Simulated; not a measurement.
```xyz
15
Lattice="3.1540 0.0000 0.0000 -1.5770 2.7314 0.0000 0.0000 0.0000 46.0000" Properties=species:S:1:pos:R:3 pbc="T T T"
S      1.5770     0.9105     8.2003
Mo     0.0000     1.8210     9.7675
S      1.5770     0.9105    11.3330
S      1.5770     0.9105    14.8224
Mo     0.0000     0.0000    16.3876
S      1.5770     0.9105    17.9527
S      1.5770     0.9105    21.4348
Mo     0.0000     1.8210    22.9999
S      1.5770     0.9105    24.5649
S      1.5770     0.9105    28.0476
Mo     0.0000     0.0000    29.6127
S      1.5770     0.9105    31.1778
S      1.5770     0.9105    34.6669
Mo     0.0000     1.8210    36.2324
S      1.5770     0.9105    37.7996
```

All values below come from PBE+D3(BJ) (plane waves to 420 eV, PAW). Spin–orbit coupling is left out; the runs are not spin-polarised; PBE gaps are too small against experiment. Its k-point mesh 12×12×1, Fermi–Dirac width 0.01 eV. A dipole correction is on.

**Question.** Name the layers and their stacking, and give its gap.

**Answer.** 5 layers of MoS2, started at antiparallel, shifted by (1/3,2/3) (MoS2 trigonal-prismatic (1H); facing S atop S, which symmetry holds and which is mostly a maximum against sliding).
| Item | Value |
|---|---|
| step of the vacuum level across the stack (top less bottom) | 0.00 eV |
| PBE gap over the mesh and listed points off it | 1.26 eV, indirect (lowest direct gap 1.77 eV) |
| valence and conduction edges under the vacuum level of the lower face | 5.50 and 4.24 eV |
